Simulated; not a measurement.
## Ge₂Sb₂Te₅ (Petrov stacking, with Ge layers next to the Te–Te gap; P-3m1, No. 164, 9 atoms in the cell): enthalpy of formation by level of theory

No measured value is used here.

```tsv
level (code)	value (eV/atom)
PBE	-0.091
PBEsol	-0.090
PBE-D3(BJ)	…
```

### Question
What belongs in the gaps?

### Answer

- PBE-D3(BJ), value (eV/atom): -0.104

Density-functional levels without +SOC have no spin–orbit coupling, which shifts binding energies of heavy elements. PBE and PBEsol: the relaxation could not lower the start's symmetry, so the cell can be a saddle point above a distorted one. PBE-D3(BJ): a distance lies near a switch of the dispersion term, which can move the cell. Each level is taken at its own relaxed cell. The program's density-functional and Hartree–Fock values are scalar-relativistic unless marked +SOC, with PAW data made under PBE.
